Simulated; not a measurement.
## Li2S: transverse stress against strain

Li2S (antifluorite, Fm-3m, 15.069 Å³/atom at rest, cube axes along x, y and z) under a strain ε along a cube axis (axis z), the other axes held. PBEsol in a plane-wave DFT program (PAW, default set), 420 eV, 10×10×10 Γ-centred mesh, Fermi-Dirac smearing 0.05 eV; ions are relaxed within the symmetry of each cell. Stress is positive for a compressed cell.

Here s stands for strain and y for stress xx.

| strain (%) | stress xx (GPa) |
|---|---|
| -3.00 | ? |
| -1.50 | 0.32 |
| -1.00 | 0.21 |
| -0.50 | 0.10 |
| 0.00 | 0.00 |
| 0.50 | -0.10 |
| 1.00 | -0.19 |
| 1.50 | -0.28 |

The 7 complete rows are fitted with a straight line, y against s. Means: s 0, y 0.009. About the means, the sum of products is -1.4000 and the sum of squares of s is 7.0000; the slope is their ratio. Least squares gives y = 0.009 - 0.2000·s. Residuals (row less fit): 0.011, 0.001, -0.009, -0.009, -0.009, 0.001, 0.011; standard error 0.010 (degrees of freedom: 5). The slope gives the elastic constant C12 = 20.0 ± 0.4 GPa.

Task: Predict the withheld y at s = -3.00 from the fit, and compare with the calculation.

Result: y = 0.009 - 0.2000 × (-3.0) = 0.609 GPa. The calculation gives 0.69 GPa, 0.081 GPa above the prediction (8.4 % of the range of y in the table). The row lies outside the fitted rows, so this is an extrapolation. From the scatter of the fitted rows alone, a prediction at this place has a standard error of 0.015 GPa, so the miss is 5.4 times that.

One order more, fitted to all 13 runs of the series, follows each within 0.01, so the miss is the next term of a smooth law. Rows are the converged runs of the series near zero and its far end; series whose fitted rows scatter by over a few per cent of the range, as at a crossing or softening among them, aren't shown in this form. Most that stay on the fit to the last digits aren't either.
